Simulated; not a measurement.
Starting structure for a constructed model of the (0001) surface of hcp Ti, a layer of Cr in place of the second plane (bottom of the slab: a bare face, its two planes held).

```xyz
6
Lattice="2.9386 0.0000 0.0000 -1.4693 2.5449 0.0000 0.0000 0.0000 27.5000" Properties=species:S:1:pos:R:3 pbc="T T T"
Ti     1.4693     0.8483     8.0616
Ti     0.0000     1.6966    10.3874
Ti     1.4693     0.8483    12.7131
Ti     0.0000     1.6966    15.0389
Cr     1.4693     0.8483    17.2386
Ti     0.0000     1.6966    19.4384
```

The numbers are results of PBE (plane waves to 420 eV, PAW), not measurements.

Model: 6-atom slab, 11.4 Å thick at the start, 15x15x1 mesh, Fermi-Dirac 0.1 eV, dipole correction, 2 atoms held, the rest relaxed; symmetry of the start imposed; spin-polarised, no spin-orbit, no U. Held atoms (counted from 1): 1, 2.

Which atoms move most when this structure relaxes, how far, and what energy is gained?

the energy falls by 0.25 eV. The run ends with a moment of 0.3 μB a cell, a sum of opposed site moments, the largest of them on Ti1 at the bare, held bottom face. It is one candidate, not shown to be the stable structure of the face. Moves over a fifth of the largest (Å, atoms counted from 1):

```csv
atom,Δx,Δy,Δz
Ti6,0.00,0.00,-0.62
Cr5,0.00,0.00,-0.21
```

Path of the relaxation:

```
step  E − E_final (eV)  largest force component (eV/Å)
----  ----------------  ------------------------------
1                0.253                           0.838
2                0.099                           0.350
3                0.044                           0.358
4                0.001                           0.097
5                0.001                           0.073
6                0.000                           0.003
```
